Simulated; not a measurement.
Surface energy of the (20-23) surface of hcp Y in its 1x1 cell, outermost plane spacing 0.20 Å in the ideal cut, worked from total energies, which count from the potentials' own zero.

Calculation: PBE (plane waves to 420 eV, PAW).

Slab: 18 atoms, 9.9 Å thick at the start (thin: gaps and levels are the slab's own); k 10x3x1, smearing 0.1 eV, dipole-corrected; all atoms relaxed; held to the part of the start's symmetry that mesh and held atoms allow; no spin, no spin-orbit, no U.

```
quantity                                             value
------------------------------------------  --------------
slab, Y18                                   -69269.2851 eV
bulk cell, Y2, on the slab's in-plane mesh   -7697.3390 eV
area of one face                                 54.150 Å²
```

Task: What surface energy follows, as the mean over the slab's two faces?

Result: the slab holds N = 9 bulk cells, so E(slab) − N·E(bulk) = 6.766 eV. Divided by 2A = 108.30 Å² this is 62.5 meV/Å², and with 1 eV/Å² = 16.02 J/m², γ = 1.00 J/m².
